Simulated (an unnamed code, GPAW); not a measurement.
A GPAW input for a self-consistent single point of Li2Ga (Cmcm, 6 atoms in the cell) (DFT LDA (Perdew-Wang 92), plane waves, GPAW PAW datasets LDA (gpaw-data 1.0.1)):

```python
from ase import Atoms
from ase.units import GPa
from gpaw import GPAW

atoms = Atoms(['Li', 'Li', 'Li', 'Li', 'Ga', 'Ga'],
              cell=[[2.211889, -4.604115, 0.000000],
                    [2.211889, 4.604115, 0.000000],
                    [0.000000, 0.000000, 4.248818]],
              positions=[[2.211889, 0.754246, 1.062204],
                         [2.211889, -0.754246, 3.186613],
                         [2.211889, 2.389075, 3.186613],
                         [2.211889, -2.389075, 1.062204],
                         [2.211889, 3.891122, 1.062204],
                         [2.211889, -3.891122, 3.186613]],
              pbc=True)

calc = GPAW(mode={'name': 'pw', 'ecut': 600},
            xc='LDA',
            kpts={'size': (6, 6, 5), 'gamma': True},
            occupations={'name': 'fermi-dirac', 'width': 0.1},
            nbands=-14,
            convergence={'density': 1e-05},
            symmetry={'symmorphic': False, 'tolerance': 0.0005},
            maxiter=100)

atoms.calc = calc

energy = atoms.get_potential_energy()
print('Energy (eV):', round(energy, 6))
forces = atoms.get_forces()
print('Forces (eV/Ang):')
print(forces.round(5))
stress = atoms.get_stress()
print('Stress (GPa, Voigt):', (stress / GPa).round(4))
```

Translate this input to the unnamed code.

One input that does it (others would too):

Unnamed-code input:
```yaml
crystal:
  lattice:
    - [2.211889, -4.604115, 0.000000]
    - [2.211889, 4.604115, 0.000000]
    - [0.000000, 0.000000, 4.248818]
  atoms:
    - { symbol: Li, position_ang: [2.211889, 0.754246, 1.062204] }
    - { symbol: Li, position_ang: [2.211889, -0.754246, 3.186613] }
    - { symbol: Li, position_ang: [2.211889, 2.389075, 3.186613] }
    - { symbol: Li, position_ang: [2.211889, -2.389075, 1.062204] }
    - { symbol: Ga, position_ang: [2.211889, 3.891122, 1.062204] }
    - { symbol: Ga, position_ang: [2.211889, -3.891122, 3.186613] }
basis:
  ecutwfc: 420.0
kpoints:
  mp_grid: { grid: [6, 6, 5] }
hamiltonian:
  xc: lda
  pseudopotentials: { paw: { folder: ./paw }, kind: paw }
scf:
  occupations: { method: fermi_dirac, width: 0.1 }
output:
  forces: true
  eigenvalues: true
  stress: true
```

Basis settings and potentials, where a program has them, do not carry over. This input uses DFT, LDA (PW92), plane waves, PAW files made with PBE. LDA parametrisations can differ slightly between programs.

The starting cell comes from a database of computed structures (which also holds hypothetical and non-ambient phases and stackings), without a prior relaxation at this level. Its lattice was rescaled by a random factor within 2.5 % of one.
